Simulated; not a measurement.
## Lu, element substitutions

The parent structure is Lu in the hcp (Mg type) structure (space group P6_3/mmc, No. 194).

```
CELL_PARAMETERS angstrom
      3.44514     0.00000     0.00000
     -1.72257     2.98358     0.00000
      0.00000     0.00000     5.34885
ATOMIC_POSITIONS crystal
  Lu 0.33333 0.66667 0.75000
  Lu 0.66667 0.33333 0.25000
```

Each row replaces one element on all its sites; cell and atoms are relaxed.

Computed with Kohn–Sham DFT with the PBEsol functional, run with PAW and 420 eV plane waves, without spin-orbit coupling.

```json
[
 {"change": "base", "c/a ratio": "1.553", "lattice parameter a": "3.445 Å"},
 {"change": "Lu → Hf", "c/a ratio": "1.583", "lattice parameter a": "3.159 Å"},
 {"change": "Lu → Na", "c/a ratio": "[?]", "lattice parameter a": "[?]"},
 {"change": "Lu → Li", "c/a ratio": "1.624", "lattice parameter a": "[?]"}
]
```

Question: What belongs in the blanks?

Answer: 
- Lu → Na, c/a ratio: 1.634
- Lu → Na, lattice parameter a: 3.719 Å
- Lu → Li, lattice parameter a: 3.063 Å

No phonon test of stability was made. All final runs are without spin polarisation. This is not the structure that Na has at room temperature and ambient pressure. This is not the structure that Li has at room temperature and ambient pressure.
